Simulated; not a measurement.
## C under a change: electrons 7.0×10^21 cm⁻³

Start from C in the diamond structure (space group Fd-3m, No. 227; a = 3.5603 Å).

The change: electron doping at 7.0×10^21 cm⁻³ (0.0790 per cell), with a uniform compensating background at fixed cell and a 300 K Fermi–Dirac width.

All numbers come from r2SCAN (PAW; 500 eV plane waves; spin-orbit coupling left out). Settings: 36×36×36 k-points, 0.0259 eV Fermi–Dirac smearing.

The gap between the host's bands drops by 0.04 eV, from 4.36 eV to 4.32 eV and the gap character is still indirect, Γ → a point along ⟨100⟩, 1.27 Å⁻¹ from Γ. The Fermi level relative to the doped band's edge (positive inside the band; to 0.05 eV) comes out as +0.75 eV.

Charged cell with a jellium background: band edges are those of the host's band count, and energies are not comparable with the neutral cell. No symmetry-breaking start was tried, so stability is untested.
